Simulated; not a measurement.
Surface: Si(100) 2x1 dimer surface, one row of 4 dimers, 5 layers, bottom layer H-capped and fixed, every top atom capped by H; cell 7.7 x 15.3 Å; two neighbouring H replaced by SH; about 5 Å thick over the host's atoms, 24 atoms held; the lower dihydride is canted and the layers over it are shifted sideways by a few tenths of an Å, alike in all states. Method: PBE-D3(BJ) (plane waves to 420 eV, PAW). k mesh 2 x 1 x 1. The slab states were run without spin polarisation. No spin-orbit coupling. Results hold for this slab, coverage and mesh. Each barrier is the saddle point's height over the relaxed start (climbing-image NEB, finished by a saddle search where needed); no vibrational corrections are included. A partial Hessian shows a single imaginary mode at the top, within the atoms moved. The ends were relaxed from one prepared geometry each.

Step: the surface fragment of SnMe4 exchanges a second ligand with a neighbouring S-H group. It starts from the surface left by an earlier step (SnMe4 exchanges a ligand with a surface S-H group and alkane forms), after CH4 has left. Bonds to break: S(64)-H(65), Sn(a0)-C(a9). Bonds to form or keep: S(64)-Sn(a0), H(65)-C(a9).

Relaxed start, atoms near the reaction. The cell repeats every 7.7 Å along x, and distances are to the nearest periodic image. The SnMe3 fragment is bound to the image of S(62) one cell along +x, which sits on Si(34). In this narrow cell the fragment lies between S(64)-H(65) and its image: Sn(a0) is nearest to S(64) as listed, while C(a9) is nearest to the image of H(65) one cell along +x.

```
atom     x (Å)   y (Å)   z (Å)
------  ------  ------  ------
Si(5)    1.060   6.394   6.403
H(30)    1.131   4.440   9.007
H(31)    4.651   4.422   8.986
Si(32)   1.673   8.324   7.612
Si(34)   4.089   8.321   7.619
Si(36)   1.054  10.230   6.377
H(60)    1.121  12.100   9.008
S(62)   -2.609   8.744   9.488
S(64)    1.070   8.376   9.682
H(65)   -0.284   8.411   9.442
Sn(a0)   4.360   7.512  11.525
C(a5)    3.342   9.038  12.666
H(a6)    2.938   8.606  13.591
H(a7)    4.047   9.839  12.913
H(a8)    2.522   9.440  12.061
C(a9)    6.293   7.040  12.378
H(a10)   6.158   6.552  13.351
H(a11)   6.838   6.370  11.704
H(a12)   6.871   7.961  12.511
C(a13)   3.161   5.746  11.230
H(a14)   2.553   5.607  12.133
H(a15)   2.492   5.882  10.376
H(a16)   3.802   4.874  11.074
```

**Question.** Predict the barrier and the reaction energy of this step.

**Answer.** Barrier 1.68 eV forward and 2.73 eV back, reaction energy -1.05 eV.

**Question.** How long are the bonds that change, at the top of the path?

**Answer.** 
| pair | start (Å) | top (Å) | end (Å) |
|---|---|---|---|
| S(64)-H(65) | 1.38 | 1.77 | 3.17 |
| S(64)-Sn(a0) | 3.87 | 4.03 | 2.45 |
| H(65)-C(a9) | 3.42 | 1.36 | 1.09 |
| Sn(a0)-C(a9) | 2.17 | 2.44 | 4.32 |

Here SnMe4 is tetramethyltin.
